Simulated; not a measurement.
GaSe (P-6m2, No. 187), treated with r²SCAN+rVV10 (PAW).

Numerical settings: plane-wave cutoff 560 eV, 12×12×2 k mesh (along the axes of the cell as run), Fermi–Dirac smearing 0.01 eV, scalar-relativistic PAW data made under PBE.

Computed at the level's own relaxed cell.

### Question
What does this level give for the band gap, lattice constant a and lattice parameter c?

### Answer

- band gap = 1.43 eV (on the SCF k mesh)
- lattice constant a = 3.755 Å
- lattice parameter c = 16.064 Å

Spin–orbit coupling is not included.

The computed numbers hold no vibrational or temperature effects.

Cost on a shared machine: about 9 core-minutes (a rough figure).

The program is a first-principles code.
